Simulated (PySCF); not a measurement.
PySCF 2.14.0, WB97X/def2-svp: Ga2(mu-Cl)2(F)4 ([F][Ga]([F])[Cl].[F][Ga]([F])[Cl]), 8 atoms. The geometry is a generated start, not checked to be a minimum at this level.

```json
{
  "task": "energy",
  "method": "wb97x",
  "basis": "def2-svp",
  "mol.max_memory": "7000 MB",
  "mf.init_guess": "minao (default)",
  "mf.DIIS": "CDIIS (default)",
  "mf.diis_space": "8 (default)",
  "mf.conv_tol": "1e-09 (default)",
  "mf.grids.level": "3 (default)",
  "basis functions (reference run)": "156",
  "grid points (reference run)": "136616"
}
```

```xyz
8

Ga     1.5758    -0.0019    -0.0079
Ga    -1.5767     0.0010     0.0120
Cl     0.0025     1.6032     0.0360
F      2.6492     0.0111     1.3648
F      2.5755    -0.0181    -1.4327
Cl    -0.0012    -1.6104     0.0314
F     -2.6311    -0.0173     1.4009
F     -2.5940     0.0324    -1.4046
```
Charge 0, spin multiplicity 1.

The reference run uses exact four-centre integrals. Each setting ran once; only counts and results are compared.

Measured:

```json
[
 {"setting": "COSX exchange (sgx_fit, pjs) with fitted J, mf.with_df.grids_level_i = 1, mf.with_df.grids_level_f = 4", "energy against the reference": "−0.50 meV/atom"},
 {"setting": "COSX exchange (sgx_fit, pjs) with fitted J, mf.with_df.grids_level_i = 1, mf.with_df.grids_level_f = 3", "energy against the reference": "−0.44 meV/atom"},
 {"setting": "COSX exchange (sgx_fit, pjs) with fitted J, mf.with_df.grids_level_i = 1, mf.with_df.grids_level_f = 2 (default)", "energy against the reference": "−0.39 meV/atom"}
]
```

Q: Predict the row for COSX exchange (sgx_fit, pjs) with fitted J, mf.with_df.grids_level_i = 1, mf.with_df.grids_level_f = 1.

A: energy against the reference: −1.0 meV/atom. Total energies are compared; such shifts often cancel in part in energy differences. sgx_fit (COSX, pjs=True) fits J as well, so its difference is the sum of the grid's shift in exchange and the fit's in Coulomb.
